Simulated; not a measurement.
System: interstitial Li in bixbyite In2O3 with all lengths changed by -1 % (charge state +1). Computed with PBE, PAW (plane waves to 420 eV).

80-site cell at the strained lattice (strain from the relaxed PBE one, atoms relaxed), one k-point at (0.250, 0.250, 0.250), smearing 0.01 eV, spin-restricted, no finite-size correction. No zero-point or tunnelling terms. The charge state is imposed; whether it is stable for some Fermi level was not computed. Sites that were not tried may lie lower.

Barriers: single points on a 2×2×2 k-point mesh shifted by half a step at the bands' geometries.

The step: one Li atom jumps by itself; the atom moves 2.06 Å along (0.13, -0.12, 0.10) of the unit cell; the moving atom starts with neighbours 2 O at 1.82, 2 O at 2.08 Å and ends with In at 2.46, 3 In at 2.58; 3 O at 2.11, 2 O at 2.36, O at 2.37 Å.

Q: What migration barrier of this step does PBE, PAW give?

A: 0.42 eV forward and 0.072 eV backward. At the saddle the moving atom has neighbours O at 1.84, O at 1.86, O at 1.88 Å. The saddle point's order was not checked.
